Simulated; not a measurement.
Terminations of the (111) surface of fcc Cu, measured from the surface 'clean 1x1'. Atoms come from or go to: Au: fcc Au, Cr: bcc Cr, antiferromagnetic, Cu: fcc Cu, Mg: hcp Mg, Mn: fcc-type Mn, layered antiferromagnet, Mo: bcc Mo, Rh: fcc Rh, Si: silicon, Te: trigonal Te, Zn: hcp Zn. ΔE is the energy of forming the row's surface from that one (negative: more stable at these reservoirs); the vacuum level's shift is aligned on the shared bottom. No zero-point or thermal terms. These are constructed structures in small cells; real faces may alloy, dewet or reconstruct in larger ones, and not all known structures of the face are among them. Slabs of about 10 Å, Fermi-Dirac smearing of 0.1 eV. Bottom of the slabs: a bare face, its two planes held. Relaxed from the named starts with such symmetry as they have, on meshes of like density; energies extrapolated to zero smearing; spin only where a row says so; no spin-orbit coupling, no U. Brackets mark spin-polarised runs, whose order is one that fits the cell. The Cr rows have one Cr a cell and lost their starting moment, so they are non-magnetic layers; antiferromagnetic order within the layer needs a larger cell, was not tried and may lie lower. The Mn row also has one Mn a cell, so its layer is ferromagnetic; there too antiferromagnetic order within the layer was not tried and may lie lower. A dash marks a value that is undefined for that row (no clear gap, or no work function of a gapped slab) or was not read reliably on its mesh.

The numbers are results of PBE (plane waves to 420 eV, PAW), not measurements.

```json
[
 {"surface": "(√3x√3)R30° surface alloy, Au on one Cu site of the top plane", "atoms added per 1x1": "+0.333 Au, -0.333 Cu", "ΔE per 1x1 (eV)": "…", "shift of the vacuum level (eV)": "0.21", "work function (eV)": "5.01"},
 {"surface": "(√3x√3)R30°, one Cu adatom", "atoms added per 1x1": "+0.333 Cu", "ΔE per 1x1 (eV)": "0.27", "shift of the vacuum level (eV)": "-1.06", "work function (eV)": "3.72"},
 {"surface": "a layer of Mg in place of the second plane", "atoms added per 1x1": "-1 Cu, +1 Mg", "ΔE per 1x1 (eV)": "0.67", "shift of the vacuum level (eV)": "0.03", "work function (eV)": "4.81"},
 {"surface": "a layer of Zn in place of the third plane", "atoms added per 1x1": "-1 Cu, +1 Zn", "ΔE per 1x1 (eV)": "-0.07", "shift of the vacuum level (eV)": "0.04", "work function (eV)": "4.85"},
 {"surface": "a pseudomorphic layer of Mo in the other hollow", "atoms added per 1x1": "+1 Mo", "ΔE per 1x1 (eV)": "1.09", "shift of the vacuum level (eV)": "0.75", "work function (eV)": "5.55"},
 {"surface": "(√3x√3)R30°, one Cu site of the top plane empty", "atoms added per 1x1": "-0.333 Cu", "ΔE per 1x1 (eV)": "0.25", "shift of the vacuum level (eV)": "-0.54", "work function (eV)": "4.25"},
 {"surface": "p(2x2) layer of Te, one a cell, on the site that continues the host's stacking", "atoms added per 1x1": "+0.25 Te", "ΔE per 1x1 (eV)": "-0.31", "shift of the vacuum level (eV)": "-0.04", "work function (eV)": "4.75"},
 {"surface": "a pseudomorphic layer of Mn in the other hollow [spin, 3.2 μB a cell]", "atoms added per 1x1": "+1 Mn", "ΔE per 1x1 (eV)": "…", "shift of the vacuum level (eV)": "-0.41", "work function (eV)": "4.38"},
 {"surface": "a pseudomorphic layer of Cr in the host's stacking [spin start, no net moment]", "atoms added per 1x1": "+1 Cr", "ΔE per 1x1 (eV)": "1.22", "shift of the vacuum level (eV)": "0.67", "work function (eV)": "5.47"},
 {"surface": "a pseudomorphic layer of Rh in the other hollow", "atoms added per 1x1": "+1 Rh", "ΔE per 1x1 (eV)": "0.34", "shift of the vacuum level (eV)": "0.65", "work function (eV)": "5.44"},
 {"surface": "a layer of Si in place of the third plane", "atoms added per 1x1": "-1 Cu, +1 Si", "ΔE per 1x1 (eV)": "0.27", "shift of the vacuum level (eV)": "0.04", "work function (eV)": "4.87"},
 {"surface": "a layer of Cr in place of the third plane [spin start, no net moment]", "atoms added per 1x1": "+1 Cr, -1 Cu", "ΔE per 1x1 (eV)": "0.75", "shift of the vacuum level (eV)": "-0.12", "work function (eV)": "4.64"}
]
```

### Question
Fill in the missing entries.

### Answer

- (√3x√3)R30° surface alloy, Au on one Cu site of the top plane, ΔE per 1x1 (eV): -0.17
- a pseudomorphic layer of Mn in the other hollow [spin, 3.2 μB a cell], ΔE per 1x1 (eV): 0.76
